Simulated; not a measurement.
Band offsets of InAs less AlAs at a (001) junction, both in the zinc blende type on the lattice of InP, plain interfaces, from a 6/6 superlattice relaxed at PBE. Every level ran on that geometry; hybrids on coarser meshes.

Values marked by level come from PBE (plane waves to 420 eV, PAW); HSE06 (plane waves to 420 eV, PAW); HSE06 with spin-orbit coupling (plane waves to 420 eV, PAW). Geometries and values that name no level are of the first. Values not marked SOC have no spin–orbit coupling; PBE gaps are too small against experiment. Its k-point mesh 7×7×1, Fermi–Dirac width 0.01 eV. HSE06 ran on meshes of its own (5×5×4, 5×5×3, 4×4×1, 4×4×3); its edges and gaps are taken over the mesh and over extra points off it, mostly where PBE has its edges.

```json
[
 {"level": "HSE06", "valence offset (eV)": "+0.45", "conduction offset (eV)": "-1.09", "alignment": "–"},
 {"level": "HSE06+SOC", "valence offset (eV)": "+0.53", "conduction offset (eV)": "-1.08", "alignment": "type I"}
]
```

Problem. Why is there no PBE row?

Solution. PBE closes the gap, or all but closes it, in a layer or in the superlattice, so band counts don't tell its edges and its line-up can't be trusted.
